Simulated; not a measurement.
Take AlB$_{2}$ (space group P6/mmm, No. 191; relaxed with 0.1 eV smearing) as the base.

```xyz
3
Lattice="3.0074 0.0000 0.0000 -1.5037 2.6045 0.0000 0.0000 0.0000 3.2915" Properties=species:S:1:pos:R:3 pbc="T T T"
Al     0.0000     0.0000     0.0000
B      1.5037     0.8682     1.6457
B      0.0000     1.7363     1.6457
```

Cartesian axes are those of the cell as printed.

Calculations: Kohn–Sham DFT with the PBE functional, run with PAW and 420 eV plane waves, without spin-orbit coupling.

Before the change:

- Shortest interatomic distance = 1.736 Å

Perturbation: tensile biaxial strain of 1.49 % in the plane normal to [001], as in epitaxy on a mismatched substrate; the out-of-plane cell vector and the atoms relax.

### Question
Estimate the effect on the out-of-plane strain.

### Answer
The out-of-plane strain comes out as -0.06 %.

### Question
Estimate the effect on the in-plane stress.

### Answer
The mean in-plane stress (compression positive) comes out as -9.1 GPa.

### Question
What happens to the shortest interatomic distance?

### Answer
The shortest interatomic distance rises by 0.026 Å, from 1.736 Å to 1.762 Å.

No phonon test of stability was made. All final runs are without spin polarisation. An odd electron count without spin: AlB2.
